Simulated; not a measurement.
This concerns the energy of configuration A over configuration B. The value is E(A) − E(B).

Cell A: a slab of Fe (bcc, Im-3m) cut along (100), 16 atoms, square cell of 4.00 Å (16.0 Å²), symmetry P4mm within 0.02 Å, 10.4 Å thick under 16 Å of vacuum, in-plane vectors held at the crystal's; planes from bottom to top: Fe2 × 7 | C | O, its two faces unlike (dipole correction applied); added, foreign or displaced atoms, above the top plane: CO bound through C to 5 Fe at 2.09–2.12 Å; spin state with PBE: parallel moments, net moment 33.2 μB a cell, k-point mesh 12×12×1.
```
CELL_PARAMETERS angstrom
      4.00483     0.00000     0.00000
      0.00000     4.00483     0.00000
      0.00000     0.00000    26.73698
ATOMIC_POSITIONS crystal
  Fe 0.00000 0.00000 0.30061
  Fe 0.50000 0.00000 0.35251
  Fe 0.00000 0.00000 0.40684
  Fe 0.50000 0.00000 0.45988
  Fe 0.00000 0.00000 0.51253
  Fe 0.50000 0.00000 0.56682
  Fe 0.00000 0.00000 0.61838
  Fe 0.50000 0.50000 0.30061
  Fe 0.00000 0.50000 0.35254
  Fe 0.50000 0.50000 0.40684
  Fe 0.00000 0.50000 0.45987
  Fe 0.50000 0.50000 0.51253
  Fe 0.00000 0.50000 0.56573
  Fe 0.50000 0.50000 0.61838
  C  0.50000 0.00000 0.64486
  O  0.50000 0.00000 0.69127
```

Cell B: a slab of Fe (bcc, Im-3m) cut along (100), 16 atoms, square cell of 4.00 Å (16.0 Å²), symmetry Cm within 0.02 Å, 10.0 Å thick under 16 Å of vacuum, in-plane vectors held at the crystal's; planes from bottom to top: Fe2 × 7 | C | O, its two faces unlike (dipole correction applied); added, foreign or displaced atoms, above the top plane: CO bound through C to 5 Fe at 1.97–2.19 Å; spin state with PBE: parallel moments, net moment 32.9 μB a cell, k-point mesh 12×12×1.
```xyz
16
Lattice="4.0048 0.0000 0.0000 0.0000 4.0048 0.0000 0.0000 0.0000 25.9385" Properties=species:S:1:pos:R:3 pbc="T T T"
Fe     0.0021    -0.0047     7.9842
Fe     2.0056    -0.0032     9.3726
Fe     0.0043    -0.0027    10.8276
Fe     2.0070    -0.0045    12.2392
Fe     0.0011    -0.0080    13.6606
Fe     2.0072    -0.0048    15.0641
Fe     0.0588     0.0048    16.5492
Fe     2.0071     2.0003     7.9842
Fe     0.0042     1.9982     9.3738
Fe     2.0051     1.9981    10.8276
Fe     0.0040     1.9984    12.2491
Fe     2.0104     2.0013    13.6606
Fe     0.0068     1.9956    15.0884
Fe     1.9977     1.9436    16.5492
C      1.9471     0.0553    17.1169
O      2.6633     3.3439    17.9558
```

Plane-wave PAW calculations with the program, its default PAW set, cutoff 420 eV. The structures are at rest with PBE, within the held lattices. Neutral cells; Fermi-Dirac smearing of at most 0.10 eV in the solids, energies taken to zero width. A dispersion term (D3(BJ), or D4 for r2SCAN) was computed beside these levels and is taken off wherever the name lacks it. Space groups of crystals are read within 0.01 Å. Static lattices, no vibrational contributions. The structures are the rest points that the relaxations reached, not proven lowest. No Hubbard U is applied. Spin states are those reached from the starting moments, not proven ground states. Values are for these cell sizes. Cell A has symmetry P4mm within 0.02 Å and got no random move, so less symmetric positions, which may lie lower, weren't tried. Cell B has symmetry Cm within 0.02 Å and got no random move, so less symmetric positions, which may lie lower, weren't tried.

Task: What is the computed value (PBE)?

Result: 0.52 eV for A less B, so B lies lower.
